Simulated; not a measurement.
Start from KNbO3 in the cubic perovskite structure (space group Pm-3m, No. 221; a = 3.986 Å). Axes: x, y, z lie along the cube axes.

Perturbation: tensile biaxial strain of 0.80 % in the plane normal to [111], as in epitaxy on a mismatched substrate; the out-of-plane cell vector and the atoms relax.

Levels (PAW): PBEsol (420 eV, no spin-orbit coupling); r2SCAN (500 eV, no SOC).

The geometry is relaxed with PBEsol.

| Item | Result |
|---|---|
| PBEsol smallest direct gap | 2.11 eV |
| PBEsol lowest conduction level above the VBM at special points | Γ 1.48 eV; L 1.62 eV; F 4.19 eV; P₀ 5.34 eV |
| PBEsol pressure | -1.79 GPa |

Problem. How does going to r2SCAN change the smallest direct gap, lowest conduction level above the VBM at special points and pressure?

Solution. The smallest direct gap increases by 0.457 eV, from 2.11 eV to 2.56 eV; the lowest conduction level above the VBM at special points changes from Γ 1.48 eV; L 1.62 eV; F 4.19 eV; P₀ 5.34 eV to Γ 1.91 eV; L 2.05 eV; F 4.55 eV; P₀ 5.73 eV; the pressure rises by 1.35 GPa (-1.79 GPa → -0.44 GPa).

Single points use the geometry relaxed with PBEsol. Their cutoffs differ, which shifts pressures a little. Stability against distortions was not tested. Many cubic perovskites are stable only at high temperature; tilts and polar distortions were not tested. This is not the structure that KNbO3 has at room temperature and ambient pressure. Labels are those of the standard path for the cell's own space group.
